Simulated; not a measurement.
Rb: strain tensor (xx, yy, zz, yz, xz, xy) = (+1.71, −0.35, −0.94, +0.14, +2.11, −1.29) %

Consider Rb in the bcc (W type) structure (space group Im-3m, No. 229; a = 5.671 Å; relaxed with 0.1 eV smearing). Axes: x, y, z lie along the cube axes.

Now apply this change: the symmetric strain tensor [0.0171 -0.0129 0.0211; -0.0129 -0.0035 0.0014; 0.0211 0.0014 -0.0094]; the atoms relax in the strained cell.

Computed with an electronic-structure code, PBE, PAW, cutoff 420 eV, scalar-relativistic without spin-orbit coupling. k-mesh 16×16×16 (Γ-centred); smearing 0.1 eV (Fermi–Dirac).

```tsv
quantity	base	changed	shift
volume per atom	91.19 Å³	91.50 Å³	+0.31 Å³
space group	Im-3m (No. 229)	P-1 (No. 2)	–
energy relative to the base (free energy F)	0 meV/atom	+1.4 meV/atom	+1.4 meV/atom
band gap	zero	zero	–
stress (xx, yy, zz, yz, xz, xy; compression positive)	–	(0.0, 0.0, 0.0, 0.0, -0.1, 0.1) GPa	–
```

Stability against distortions was not tested. All final runs are without spin polarisation.
